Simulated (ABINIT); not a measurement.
## Short convergence ladders for Tl (P6_3/mmc, 2 atoms in the cell)

```
Tl
1.0
    1.72481    -2.98746     0.00000
    1.72481     2.98746     0.00000
    0.00000     0.00000     5.50344
Tl
2
Cartesian
  1.72481   0.99582   1.37586
  1.72481  -0.99582   4.12758
```

Base method: PBE, norm-conserving pseudopotentials (PseudoDojo nc-sr-05 PBE standard) (plane waves; ABINIT).

Base settings: pseudos = [Tl.upf]; ecut = 60 Ry; occopt = 7; tsmear = 0.00367493 Ha; ngkpt = 5 5 3; nshiftk = 1; shiftk = 0 0 0; potentials = PseudoDojo nc-sr-05 PBE standard; nband = 18; kptopt = 1.

Core times come from one kind of shared machine, to one figure; runs under 30 s give none.

**Zone-centre phonons against the cutoff**

In this ladder: tolvrs = default; prtwf = default; prtden = default; istwfk = *1; tolvrs1 = 1e-16; ndtset = 2; prtwf1 = 1; getwfk2 = 1; kptopt2 = 2.

The mesh stays at the base's, so the ladder's end is converged at best in this setting alone.

Frequencies are those of the unrelaxed cell, without the LO-TO term of polar crystals.

Only quantities that move along the ladder and can be compared are tabulated.

```csv
ecut,highest zone-centre frequency (cm⁻¹),core time / last (rough)
30 Ry,93.7,0.3
36 Ry,104.4,0.2
42 Ry,107.0,0.4
60 Ry,108.6,0.6
90 Ry,108.7,1
```

Coarsest ecut that holds the highest zone-centre frequency within 10 cm⁻¹ of the last step, with all finer ones: 36 Ry, at about 0.2 of the last step's time; the step before is off by 15 cm⁻¹.

**Zone-centre phonons against the mesh**

In this ladder: tolvrs = default; prtwf = default; prtden = default; istwfk = *1; tolvrs1 = 1e-16; ndtset = 2; prtwf1 = 1; getwfk2 = 1; kptopt2 = 2.

Frequencies are those of the unrelaxed cell, without the LO-TO term of polar crystals.

Only quantities that move along the ladder and can be compared are tabulated.

| ngkpt | highest zone-centre frequency (cm⁻¹) | core time / last (rough) |
|---|---|---|
| 3 3 2 | 108.8 | 0.06 |
| 9 9 5 | 94.1 | 0.4 |
| 13 13 7 | 93.9 | 1 |

Coarsest ngkpt that holds the highest zone-centre frequency within 1 cm⁻¹ of the last step, with all finer ones: 9 9 5, at about 0.4 of the last step's time.

On the base run: the starting cell has typed, rounded lattice constants, without a prior relaxation at this level. Its lattice was rescaled by up to half a per cent. In the base run, with a pressure of about 3 GPa the cell is away from its equilibrium volume at this level. Without a gap this mesh is coarse (it stands for a supercell whose shortest vector is 17 Å).
